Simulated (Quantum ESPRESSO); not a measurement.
Input and output of a self-consistent single point for MgSe (F-43m, 2 atoms in the cell) (Quantum ESPRESSO).

Method of the run: PBEsol, spin-orbit coupling, PseudoDojo fully relativistic norm-conserving (PBESOL) pseudopotentials (plane waves; Quantum ESPRESSO).

```
MgSe
1.0
   -2.96893     0.00000     2.96893
    0.00000     2.96893     2.96893
   -2.96893     2.96893     0.00000
Mg Se
1 1
Direct
  0.00000   0.00000   0.00000
  0.25000   0.25000   0.25000
```

Reference input (self-consistent single point, DFT, PBEsol, plane waves, PseudoDojo standard norm-conserving (PBESOL) pseudopotentials): ecutwfc = 90 Ry; occupations = fixed; potentials = {Mg: Mg.upf, Se: Se.upf}; K_POINTS = automatic 7 7 7 0 0 0; nbnd = 17; conv_thr = 1e-08 Ry; mixing_beta = 0.7. This run's input differs from it in these lines:

```diff
@@ -15,3 +15,5 @@
     occupations = 'fixed',
-    nbnd = 17,
+    nbnd = 34,
+    noncolin = .true.,
+    lspinorb = .true.,
 /
```

Its files differ too (potentials: PseudoDojo fully relativistic norm-conserving (PBESOL)).

Output (repeated stretches shortened):

```
     Self-consistent Calculation

     iteration #  1     ecut=    90.00 Ry     beta= 0.70

     Threshold (ethr) on eigenvalues was too large:
     Diagonalizing with lowered threshold

     total energy              =    -360.93697092 Ry
     estimated scf accuracy    <       0.08006091 Ry

     iteration #  2     ecut=    90.00 Ry     beta= 0.70

     total energy              =    -360.95483511 Ry
     estimated scf accuracy    <       0.01333681 Ry

     iteration #  3     ecut=    90.00 Ry     beta= 0.70

     total energy              =    -360.95769211 Ry
     estimated scf accuracy    <       0.00036496 Ry

     iteration #  4     ecut=    90.00 Ry     beta= 0.70

     total energy              =    -360.95771916 Ry
     estimated scf accuracy    <       0.00001427 Ry

     iteration #  5     ecut=    90.00 Ry     beta= 0.70

     total energy              =    -360.95772295 Ry
     estimated scf accuracy    <       0.00000143 Ry

     iteration #  6     ecut=    90.00 Ry     beta= 0.70
     End of self-consistent calculation

     highest occupied, lowest unoccupied level (ev):     4.4833    6.8684

!    total energy              =    -360.95772319 Ry
     estimated scf accuracy    <          8.6E-09 Ry

     convergence has been achieved in   6 iterations

     Forces acting on atoms (cartesian axes, Ry/au):

     atom    1 type  1   force =     0.00000000    0.00000000    0.00000000
     atom    2 type  2   force =     0.00000000    0.00000000    0.00000000

     Total force =     0.000000     Total SCF correction =     0.000000

          total   stress  (Ry/bohr**3)                   (kbar)     P=       -0.18
  -0.00000123   0.00000000  -0.00000000           -0.18        0.00       -0.00
   0.00000000  -0.00000123  -0.00000000            0.00       -0.18       -0.00
  -0.00000000   0.00000000  -0.00000123           -0.00        0.00       -0.18

   JOB DONE.
```

The run converged in 6 iterations. Against the reference run the pressure hardly changes (-0.05 to -0.02 GPa) and the gap on the mesh goes from 2.512 to 2.385 eV.

The starting cell comes from a database of computed structures (which also holds hypothetical and non-ambient phases and stackings), without a prior relaxation at this level.

Cost on one core of a shared machine: roughly 2 min.
